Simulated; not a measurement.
# A series of runs on a (001) slab of Ru (cut from a parent of space group no. 194; 4 atoms in the cell)

```yaml
crystal:
  lattice:
    - [2.64042, 0.00000, 0.00000]
    - [-1.32021, 2.28667, 0.00000]
    - [0.00000, 0.00000, 22.48190]
  atoms:
    - { symbol: Ru, position: [0.00000, 0.00000, 0.64416] }
    - { symbol: Ru, position: [0.00000, 0.00000, 0.45195] }
    - { symbol: Ru, position: [0.33333, 0.66667, 0.35584] }
    - { symbol: Ru, position: [0.66667, 0.33333, 0.54805] }
```

Base run A: LDA (PW92), default PAW files made with PBE run with an electronic-structure code, self-consistent single point.

Its settings: kpoints.mp_grid.grid = 14 14 1; hamiltonian.xc = lda; hamiltonian.pseudopotentials = {kind: paw} (the program's default PAW files); scf.occupations.method = gaussian; scf.occupations.width = 0.136 eV.

The starting cell was generated: these elements placed on a structure prototype, without a prior relaxation; its layers are stacked as in double hcp (ABAC), not as in ruthenium's own hcp phase (ABAB). The slab is cut from that crystal, and its faces are unrelaxed. Its lattice was rescaled in the plane by a random factor within 2.5 % of one. Spin polarisation is off. The two faces of this cut differ, and no dipole correction was used. In the base run, forces exceed 1 eV/Å.

ΔF is the free energy per atom less that of run A. 

Run A gave: largest force (eV/Å) 1.086; iterations 9.

Runs:
- B: scf.algorithm: default → direct_min
- C: scf.eigensolver.kind: default (the program chose band_cg) → davidson
- D: basis.precision: default → f64
- E: scf.self_checks: default → high

Which runs reach the base run's state, and which takes the fewest iterations?

Runs B, C, D, E gave the same state as A (within 1 meV/atom). B took the fewest iterations, but a step of direct minimisation isn't the same work as an iteration of the default algorithm, so this count doesn't show that B took less time.

| run | ΔF (meV/atom) | largest force (eV/Å) | iterations |
|---|---|---|---|
| A | 0.00 | 1.086 | 9 |
| B | 0.00 | 1.086 | 7 |
| C | 0.00 | 1.086 | 9 |
| D | 0.00 | 1.086 | 9 |
| E | 0.00 | 1.086 | 9 |

Keys are those of the program.
